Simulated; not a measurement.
## GaSe: response to strain

Base system: GaSe in the beta-GaS type structure (space group P6_3/mmc, No. 194; layered, stacked along the Cartesian z axis).

```yaml
crystal:
  lattice:
    - [3.75297, 0.00000, 0.00000]
    - [-1.87649, 3.25017, 0.00000]
    - [0.00000, 0.00000, 16.11763]
  atoms:
    - { symbol: Ga, position: [0.33333, 0.66667, 0.17456] }
    - { symbol: Ga, position: [0.66667, 0.33333, 0.67456] }
    - { symbol: Ga, position: [0.66667, 0.33333, 0.82544] }
    - { symbol: Ga, position: [0.33333, 0.66667, 0.32544] }
    - { symbol: Se, position: [0.33333, 0.66667, 0.60266] }
    - { symbol: Se, position: [0.66667, 0.33333, 0.10266] }
    - { symbol: Se, position: [0.66667, 0.33333, 0.39734] }
    - { symbol: Se, position: [0.33333, 0.66667, 0.89734] }
```

Cartesian axes are those of the cell as printed.

Strains are applied to the cell and any free atomic positions relax; under biaxial strain the out-of-plane vector relaxes too.

The values are results of Kohn–Sham DFT with the r2SCAN+rVV10 functional, run with PAW and 500 eV plane waves, without spin-orbit coupling, earlier PAW set, not measurements.

| case | out-of-plane strain | band gap | width of the top valence band |
|---|---|---|---|
| base | – | 1.47 eV | 2.33 eV |
| biaxial strain +1.47 %, plane normal [001], relaxed out of plane | -0.81 % | 1.11 eV | 2.35 eV |
| biaxial strain +4.43 %, plane normal [001], relaxed out of plane | -2.56 % | 0.46 eV | 2.32 eV |
| biaxial strain +4.59 %, plane normal [001], relaxed out of plane | -2.65 % | 0.43 eV | 2.32 eV |

No phonon test of stability was made.
